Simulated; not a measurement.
**Worked sum: surface energy of the Be(1 0 -1 0) slab, the mean of its two faces**

Subject: the surface energy of the Be(1 0 -1 0) slab, the mean of its two faces. Reaction: 16 Be (hcp) → cell A.

A: a slab of Be (hcp, P6₃/mmc) cut along (1 0 -1 0), 16 atoms, rectangular cell of 2.26 × 3.56 Å (8.1 Å²), symmetry Pmma, 14.1 Å thick under 16 Å of vacuum, in-plane vectors held at the crystal's; planes from bottom to top: Be × 16; all atoms within 0.5 Å of the crystal's sites, so no reconstruction; spin state with PBE: run without spin.

The program with PAW potentials; structures come from PBE relaxations, nuclei static, no net charge. The program runs with its PAW set soft_1. Other levels take these structures. The lattices are those relaxed with PBE, so at other levels the solids can be strained, which adds to the spread. A dispersion term (D3(BJ), or D4 for r2SCAN) was computed beside these levels and is taken off wherever the name lacks it.

Total energies of the cells in eV, at zero smearing width. They compare only within one column; the weights balance every element.

```
cell                  atoms  weight          PBE          LDA
--------------------  -----  ------  -----------  -----------
A: Be(1 0 -1 0) slab     16      +1  -1482.30229  -1409.50021
Be (hcp)                  2      −8   -185.52928   -176.45772
```

PBE: (-1482.30229) − 8 × (-185.52928) = 1.9320 eV; dividing by 2 × 8.065 Å² and converting at 16.022 J/m² per eV/Å² gives 1.92 J/m².

LDA: (-1409.50021) − 8 × (-176.45772) = 2.1616 eV; dividing by 2 × 8.065 Å² and converting at 16.022 J/m² per eV/Å² gives 2.15 J/m².
